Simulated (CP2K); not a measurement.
# Input and output of a self-consistent single point for HfIr3 (Pm-3m, 4 atoms in the cell) (CP2K)

Level of theory: CP2K 2026.2 with PBEsol, GPW, DZVP-MOLOPT-SR-GTH basis, GTH-PBE potentials (GTH_POTENTIALS).

Input as run:

```
&GLOBAL
  PROJECT run
  RUN_TYPE ENERGY_FORCE
  PRINT_LEVEL MEDIUM
&END GLOBAL
&FORCE_EVAL
  METHOD Quickstep
  STRESS_TENSOR ANALYTICAL
  &DFT
    BASIS_SET_FILE_NAME BASIS_MOLOPT
    POTENTIAL_FILE_NAME GTH_POTENTIALS
    &QS
      METHOD GPW
      EPS_DEFAULT 1E-10
    &END QS
    &MGRID
      CUTOFF 500
      REL_CUTOFF 50
      NGRIDS 5
    &END MGRID
    &SCF
      SCF_GUESS ATOMIC
      EPS_SCF 1E-6
      MAX_SCF 100
      ADDED_MOS 11
      &DIAGONALIZATION
        ALGORITHM STANDARD
      &END DIAGONALIZATION
      &MIXING
        METHOD BROYDEN_MIXING
        ALPHA 0.2
        NBUFFER 8
        BETA 1
      &END MIXING
      &SMEAR ON
        METHOD GAUSSIAN
        SIGMA [eV] 0.2
      &END SMEAR
    &END SCF
    &KPOINTS
      SCHEME MONKHORST-PACK 7 7 7
    &END KPOINTS
    &XC
      &XC_FUNCTIONAL
        &PBE
          PARAMETRIZATION PBESOL
        &END PBE
      &END XC_FUNCTIONAL
    &END XC
    &PRINT
      &MO
        EIGENVALUES T
        OCCUPATION_NUMBERS T
        NDIGITS 8
        FILENAME mo
        &EACH
          QS_SCF 0
        &END EACH
        ADD_LAST NUMERIC
      &END MO
      &MULLIKEN ON
      &END MULLIKEN
    &END PRINT
  &END DFT
  &SUBSYS
    &CELL
      ABC 3.87090200 3.87090200 3.87090200
      ALPHA_BETA_GAMMA 90.00000000 90.00000000 90.00000000
      PERIODIC XYZ
    &END CELL
    &COORD
      SCALED
      Hf       0.00000000     0.00000000     0.00000000
      Ir       0.00000000     0.50000000     0.50000000
      Ir       0.50000000     0.00000000     0.50000000
      Ir       0.50000000     0.50000000     0.00000000
    &END COORD
    &KIND Hf
      BASIS_SET DZVP-MOLOPT-SR-GTH
      POTENTIAL GTH-PBE-q12
    &END KIND
    &KIND Ir
      BASIS_SET DZVP-MOLOPT-SR-GTH
      POTENTIAL GTH-PBE-q17
    &END KIND
  &END SUBSYS
  &PRINT
    &FORCES ON
    &END FORCES
    &STRESS_TENSOR ON
    &END STRESS_TENSOR
  &END PRINT
&END FORCE_EVAL
```

Output (repeated stretches shortened):

```
 GLOBAL| Method name                                                        CP2K
 GLOBAL| Project name                                                        run
 GLOBAL| Run type                                                   ENERGY_FORCE

 CELL| Volume [angstrom^3]:                                            58.001140
 CELL| Vector a [angstrom]:       3.871     0.000     0.000   |a| =     3.870902
 CELL| Vector b [angstrom]:       0.000     3.871     0.000   |b| =     3.870902
 CELL| Vector c [angstrom]:       0.000     0.000     3.871   |c| =     3.870902
 CELL| Angle (b,c), alpha [degree]:                                    90.000000
 CELL| Angle (a,c), beta  [degree]:                                    90.000000
 CELL| Angle (a,b), gamma [degree]:                                    90.000000
 CELL| Numerically orthorhombic:                                             YES
 CELL| Periodicity                                                           XYZ

 DFT| Spin restricted Kohn-Sham (RKS) calculation                            RKS
 DFT| Multiplicity                                                             2
 DFT| Number of spin states                                                    1
 DFT| Charge                                                                   0
 DFT| XC density smoothing                                                  NONE
 DFT| XC derivatives                                                          PW

 QS| Method:                                                                 GPW
 QS| Density plane wave grid type                        NON-SPHERICAL FULLSPACE
 QS| Number of grid levels:                                                    5
 QS| Density cutoff [a.u.]:                                                250.0
 QS| Multi grid cutoff [a.u.]: 1) grid level                               250.0
   [... lines left out ...]
 BRILLOUIN| Wavefunction type                                            COMPLEX
 BRILLOUIN| List of Kpoints [2 Pi/Bohr]                                      172
 BRILLOUIN| Number           Weight            X              Y              Z
 BRILLOUIN|     1           0.00583       -0.42857       -0.42857       -0.42857
 BRILLOUIN|     2           0.00583       -0.42857       -0.42857       -0.28571
 BRILLOUIN|     3           0.00583       -0.42857       -0.42857       -0.14286
   [... 169 lines left out ...]
 *******************************************************************************

 Extrapolation method: initial_guess

 Re-scaling the density matrix to get the right number of electrons
                  # Electrons              Trace(P)               Scaling factor
                           63                63.000                        1.000

 Number of electrons:                                                         63
 Number of occupied orbitals:                                                 32
 Number of molecular orbitals:                                                43

 Number of orbital functions:                                                104
 Number of independent orbital functions:                                    104
 SCF WAVEFUNCTION OPTIMIZATION

  Step     Update method      Time    Convergence         Total energy    Change
     1 NoMix/Diag. 0.20E+00      -     1.67923037      -367.5922532603 -3.68E+02
     2 Broy./Diag. 0.20E+00      -     0.03440809      -366.8352805394  7.57E-01
     3 Broy./Diag. 0.20E+00      -     0.11347354      -365.9967351018  8.39E-01
     4 Broy./Diag. 0.20E+00      -     0.02198344      -365.7953568398  2.01E-01
     5 Broy./Diag. 0.20E+00      -     0.01308758      -365.3470677798  4.48E-01
     6 Broy./Diag. 0.20E+00      -     0.00404422      -365.4051800558 -5.81E-02
     7 Broy./Diag. 0.20E+00      -     0.00176728      -365.4032795556  1.90E-03
   [... 2 lines left out ...]
    10 Broy./Diag. 0.20E+00      -     0.00000755      -365.4223198501 -5.70E-04
    11 Broy./Diag. 0.20E+00      -     0.00002102      -365.4221559505  1.64E-04
    12 Broy./Diag. 0.20E+00      -     0.00000128      -365.4221806197 -2.47E-05
    13 Broy./Diag. 0.20E+00      -     0.00000222      -365.4221772836  3.34E-06
    14 Broy./Diag. 0.20E+00      -     0.00000002      -365.4221839912 -6.71E-06
  *** SCF run converged in    14 steps ***

  Electronic density on regular grids:        -62.9999999985        0.0000000015
  Core density on regular grids:               62.9999999951       -0.0000000049
  Total charge density on r-space grids:       -0.0000000035
  Total charge density g-space grids:          -0.0000000035

  Overlap energy of the core charge distribution:               0.00000000454578
  Self energy of the core charge distribution:               -552.09980675744725
  Core Hamiltonian energy:                                    121.63251179485721
  Hartree energy:                                             102.83379873766522
  Exchange-correlation energy:                                -37.78674196946789
  Smearing free energy correction:                             -0.00194580122440
  Fermi energy:                                                 0.61841469647693

  Total energy:                                              -365.42218399122197
  Total energy (extrapolated to sigma->0):                   -365.42121109060975

                     Mulliken Population Analysis

 #  Atom  Element  Kind  Atomic population                           Net charge
       1     Hf       1         11.195287                              0.804713
       2     Ir       2         17.268238                             -0.268238
       3     Ir       2         17.268238                             -0.268238
       4     Ir       2         17.268238                             -0.268238
 # Total charge                             63.000000                  0.000000

 ENERGY| Total FORCE_EVAL ( QS ) energy [hartree]           -365.422183539735499

 FORCES| Atomic forces [hartree/bohr]
 FORCES|   Atom     x               y               z               |f|
 FORCES|      1 -2.52746306E-10 -2.52732464E-10 -2.52635433E-10   4.37697448E-10
 FORCES|      2  2.78867117E-11  8.32465465E-12  8.30634305E-12   3.02648955E-11
 FORCES|      3  8.32051565E-12  2.78843978E-11  8.32134595E-12   3.02657466E-11
 FORCES|      4  8.31946486E-12  8.32109936E-12  2.78913041E-11   3.02717531E-11
 FORCES| Sum    -2.08219614E-10 -2.08202312E-10 -2.08116440E-10
 FORCES| Total atomic force                                       3.60577402E-10

 STRESS| Analytical stress tensor [bar]
 STRESS|                        x                   y                   z
 STRESS|      x        1.27932285327E+05   1.34293137726E-04   1.34296108033E-04
 STRESS|      y        1.34293137726E-04   1.27932321549E+05   1.34291779446E-04
 STRESS|      z        1.34296108033E-04   1.34291779446E-04   1.27932333548E+05
 STRESS| 1/3 Trace                                             1.27932313475E+05
```

The run converged in 14 iterations.

The starting cell comes from a database of computed structures (which also holds hypothetical and non-ambient phases and stackings), without a prior relaxation at this level. Its lattice was rescaled by a random factor within 2.5 % of one. Spin polarisation is off. Values carry the incompleteness of an atom-centred basis. The potentials were made for another functional than the one used. With a pressure of about 13 GPa the cell is away from its equilibrium volume at this level.

Cost on one core of a shared machine: roughly 3 min.
